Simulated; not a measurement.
A 96-atom cell of W on the Al site in wurtzite AlN, charge −1, off equilibrium (a step of a relaxation). Computed with PBE, PAW (plane waves to 420 eV). 2×2×2 shifted k-points, no spin polarisation. The relaxation began from the geometry relaxed at the charge before, with small random moves. Other starts of this defect can end lower.

```
96
Lattice="9.391 0.000 0.000 0.000 10.844 0.000 0.000 0.000 10.036" Properties=species:S:1:pos:R:3 pbc="T T T"
W      0.000     1.899     4.621
Al     0.009     3.711     2.442
Al     1.587     0.866     2.471
Al     1.620     4.580     5.012
N      0.001     1.774     2.006
N     -0.031     3.857     4.375
N      1.733     0.762     4.362
N      1.577     4.534     1.886
Al    -0.002     1.807    10.051
Al    -0.026     3.609     7.514
Al     1.581     0.933     7.503
Al     1.576     4.527    10.015
N      0.016     1.837     6.838
N      0.005     3.602     9.439
N      1.554     0.906     9.432
N      1.555     4.502     6.957
Al     0.000     7.226     5.006
Al     0.002     9.047     2.501
Al     1.571     6.332     2.502
Al     1.572     9.900     5.020
N      0.002     7.227     1.911
N     -0.025     9.036     4.398
N      1.581     6.356     4.414
N      1.567     9.925     1.890
Al     0.002     7.235    10.041
Al     0.004     9.035     7.525
Al     1.565     6.334     7.532
Al     1.570     9.939    10.014
N     -0.001     7.229     6.927
N      0.004     9.030     9.440
N      1.570     6.337     9.433
N      1.536     9.920     6.936
Al     3.124     1.796     5.040
Al     3.120     3.614     2.498
Al     4.699     0.912     2.497
Al     4.691     4.511     5.012
N      3.142     1.816     1.882
N      3.088     3.591     4.428
N      4.703     0.908     4.415
N      4.695     4.509     1.917
Al     3.130     1.807    10.014
Al     3.131     3.611     7.527
Al     4.701     0.898     7.526
Al     4.693     4.515    10.037
N      3.122     1.796     6.910
N      3.137     3.614     9.427
N      4.702     0.898     9.440
N      4.693     4.519     6.919
Al     3.151     7.225     5.022
Al     3.137     9.038     2.505
Al     4.698     6.326     2.500
Al     4.694     9.945     5.007
N      3.144     7.229     1.905
N      3.151     9.010     4.412
N      4.693     6.307     4.420
N      4.694     9.945     1.911
Al     3.132     7.227    10.028
Al     3.135     9.033     7.527
Al     4.699     6.326     7.527
Al     4.696     9.943    10.041
N      3.134     7.224     6.933
N      3.139     9.031     9.439
N      4.699     6.317     9.436
N      4.697     9.945     6.925
Al     6.213     1.821     5.060
Al     6.267     3.608     2.502
Al     7.809     0.902     2.479
Al     7.761     4.577     5.070
N      6.260     1.815     1.894
N      6.259     3.623     4.452
N      7.721     0.788     4.385
N      7.817     4.530     1.882
Al     6.261     1.812    10.019
Al     6.265     3.614     7.525
Al     7.853     0.949     7.489
Al     7.824     4.522    10.008
N      6.286     1.788     6.945
N      6.256     3.613     9.431
N      7.840     0.905     9.428
N      7.816     4.562     6.951
Al     6.240     7.229     5.015
Al     6.257     9.034     2.504
Al     7.822     6.340     2.501
Al     7.828     9.916     5.049
N      6.261     7.228     1.909
N      6.247     9.019     4.411
N      7.812     6.359     4.413
N      7.828     9.929     1.886
Al     6.266     7.229    10.032
Al     6.258     9.033     7.534
Al     7.825     6.339     7.526
Al     7.833     9.934    10.018
N      6.259     7.228     6.925
N      6.257     9.040     9.442
N      7.826     6.333     9.440
N      7.829     9.917     6.978
```

Question: Which atoms (counted from 1) feel the largest forces, and how much energy is released by the end of this relaxation?

Answer: 
| atom | Fx | Fy | Fz | size (eV/Å) |
|---|---|---|---|---|
| W1 | 0.72 | -1.76 | -1.52 | 2.44 |
| Al2 | -0.22 | -1.23 | 1.35 | 1.84 |
| N6 | 0.26 | 1.69 | -0.14 | 1.72 |
| Al4 | -1.39 | -0.40 | 0.63 | 1.58 |
| N5 | 0.11 | 0.96 | -1.24 | 1.58 |
| N71 | -1.39 | 0.56 | 0.16 | 1.50 |
Relaxation lowers the energy by 0.80 eV.
